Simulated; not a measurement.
A calculation on ZrAl3 (I4/mmm, No. 139) returned lattice constant a 3.969 Å, lattice parameter c 17.090 Å.

Task: Which level of theory produced these numbers?
A. revPBE
B. PBE-D3(BJ)
C. PBE0
D. rVV10

Result: B, PBE-D3(BJ)

The others give: rVV10 4.016 Å, 17.324 Å; revPBE 4.036 Å, 17.406 Å; PBE0 3.995 Å, 17.249 Å.

Unless a cell is named, each level is at its own relaxed cell (PBE-D3(BJ) 16.83, PBE0 17.20, revPBE 17.72, rVV10 17.46 Å³/atom).

The program's density-functional and Hartree–Fock values are scalar-relativistic unless marked +SOC, with PAW data made under PBE.
